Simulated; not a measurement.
These are PBE (plane waves to 420 eV, PAW) values and carry that method's errors.

Plane-averaged electrostatic potential energy along the normal, in eV from the Fermi level, for N on the 1x1 (100) surface of rock-salt TiN (cut with top plane N + Ti), one in a 2x2 cell, started at the site 'bridge N-Ti (span 2.1 Å)':

(z (Å), V (eV)): (5.10, 2.86); (5.38, 2.86); (5.67, 2.86); (5.95, 2.86); (6.23, 2.85); (6.52, 2.85); (6.80, 2.84); (7.08, 2.81); (7.37, 2.76); (7.65, 2.65); (7.93, 2.41); (8.22, 1.89); (8.50, 0.74); (8.78, -2.04); (9.07, -9.00); (9.35, -16.24); (9.63, -18.34); (9.92, -14.57); (10.20, -8.56); (10.48, -4.25); (10.77, -3.17); (11.05, -7.20); (11.33, -14.50); (11.62, -19.04); (11.90, -17.35); (12.18, -11.01); (12.47, -5.15); (12.75, -2.94); (13.03, -5.18); (13.32, -10.84); (13.60, -17.12); (13.88, -18.98); (14.17, -14.62); (14.45, -7.21); (14.73, -2.90); (15.02, -3.61); (15.30, -8.34); (15.58, -14.90); (15.87, -18.66); (16.15, -16.53); (16.43, -9.91); (16.72, -4.10); (17.00, -1.47); (17.28, 0.38); (17.57, 2.18); (17.85, 3.31); (18.13, 3.68); (18.42, 3.84); (18.70, 3.90); (18.98, 3.93); (19.27, 3.94); (19.55, 3.94); (19.83, 3.94); (20.12, 3.95); (20.40, 3.95); (20.68, 3.95); (20.97, 3.95); (21.25, 3.95); (21.53, 3.95)

Model: 33-atom slab, 6.5 Å thick at the start under the adsorbate (thin: gaps and levels are the slab's own), 5x5x1 mesh, Fermi-Dirac 0.1 eV, dipole correction, 16 atoms held, the rest relaxed; held to the start's symmetry, so lower structures may exist; no spin, no spin-orbit, no U, no dispersion correction. At the end it is bonded to N + 3 Ti. In PBE it is, or lies within 0.03 eV of, the lowest of the starts that converged.

**Question.** The surface cell has an area of 36.07 Å². What dipole along the normal does the step between the two vacuum levels imply?

**Answer.** the top vacuum level lies 1.08 eV above the bottom one; p = −ε₀ A ΔV (ε₀ = 0.005526 e/(V·Å)) gives -0.22 e·Å a cell.
